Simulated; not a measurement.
Consider a 32-atom cell of Pb(Se,Te) started in the rock salt structure, site fractions Se 0.500, Te 0.500, short-range order -0.08 among the nearest mixed sites (0 is random, a negative value favours unlike neighbours), space group C2/m at the end, an ordered arrangement that its symmetry holds. Its start:

```
CELL_PARAMETERS angstrom
     -6.39140     6.39379     6.39379
      6.39254    -6.39400     6.39514
      6.39254     6.39514    -6.39400
ATOMIC_POSITIONS crystal
  Pb 0.01249 0.26261 0.74988
  Pb 0.00017 0.49030 0.49030
  Pb 0.01249 0.74988 0.26261
  Pb 0.25000 0.99992 0.75008
  Pb 0.02374 0.02219 0.02219
  Pb 0.25000 0.25999 0.49001
  Pb 0.25000 0.49001 0.25999
  Pb 0.47626 0.72781 0.72781
  Pb 0.25000 0.75008 0.99992
  Pb 0.48751 0.00012 0.48739
  Pb 0.49983 0.25970 0.25970
  Pb 0.73884 0.48723 0.72640
  Pb 0.48751 0.48739 0.00012
  Pb 0.73884 0.72640 0.48723
  Pb 0.76116 0.02360 0.26277
  Pb 0.76116 0.26277 0.02360
  Te 0.49724 0.74728 0.25007
  Te 0.49963 0.00349 0.00349
  Te 0.49724 0.25007 0.74728
  Se 0.75000 0.49662 0.25338
  Se 0.49552 0.49467 0.49467
  Te 0.75000 0.74994 0.00006
  Te 0.75000 0.00006 0.74994
  Se 0.00448 0.25533 0.25533
  Se 0.75000 0.25338 0.49662
  Te 0.00276 0.49993 0.00272
  Te 0.00037 0.74651 0.74651
  Se 0.25369 0.00609 0.25265
  Te 0.00276 0.00272 0.49993
  Se 0.25369 0.25265 0.00609
  Se 0.24631 0.49735 0.74391
  Se 0.24631 0.74391 0.49735
```

The mixing enthalpy is taken against the end members in the rock salt type, relaxed in the same cell and mesh.

These are PBE (plane waves to 420 eV, PAW) values and carry that method's errors. Scalar-relativistic, without spin–orbit coupling; with elements this heavy it can move edges by tenths of an eV. Its k-point mesh 3×3×3, Fermi–Dirac width 0.01 eV.

| end member | weight | volume per atom (Å³) | PBE gap (eV) |
|---|---|---|---|
| PbSe | 0.500 | 30.14 | 0.44 |
| PbTe | 0.500 | 35.52 | 0.83 |

Problem. Predict the alloy's volume, bond lengths, mixing enthalpy and gap.

Solution. 
* **volume per atom**: 32.81 Å³
* **Pb–Te bonds (within 1.22 times the sum of covalent radii)**: 3.243 Å on average, from 3.200 to 3.296 (48)
* **Pb–Se bonds (within 1.22 times the sum of covalent radii)**: 3.161 Å on average, from 3.112 to 3.225 (48)
* **mixing enthalpy per site of the mixed sublattice**: 36 meV
* **departure of the mean lattice parameter from Vegard's line**: under 0.15 %, inside the noise of the relaxations
* **PBE gap over the mesh and listed points off it**: 0.39 eV
